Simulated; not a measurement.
The parent structure is Au in the fcc (Cu type) structure (space group Fm-3m, No. 225; relaxed with 0.1 eV smearing).

```
CELL_PARAMETERS angstrom
      0.00000     2.04148     2.04148
      2.04148     0.00000     2.04148
      2.04148     2.04148     0.00000
ATOMIC_POSITIONS crystal
  Au 0.00000 0.00000 0.00000
```

Cartesian axes are those of the cell as printed.

Computed with PBEsol (PAW; 420 eV plane waves; without spin-orbit coupling).

Strains are applied to the cell and any free atomic positions relax.

One change was made to it. Results:

| quantity | base | after |
|---|---|---|
| energy relative to the base (free energy F) | 0 meV/atom | +1.1 meV/atom |
| shortest interatomic distance | 2.887 Å | 2.873 Å |

Question: Which of these changes matches the shifts?
A) uniaxial strain ε_zz = +3.00 %
B) uniaxial strain ε_zz = −2.50 %
C) uniaxial strain ε_zz = −1.00 %

Answer: C, uniaxial strain ε_zz = −1.00 %. For comparison, the energy relative to the base in the other runs: uniaxial strain ε_zz = +3.00 % gives +8.7 meV/atom; uniaxial strain ε_zz = −2.50 % gives +6.9 meV/atom.

Whether these cells are dynamically stable was not tested.
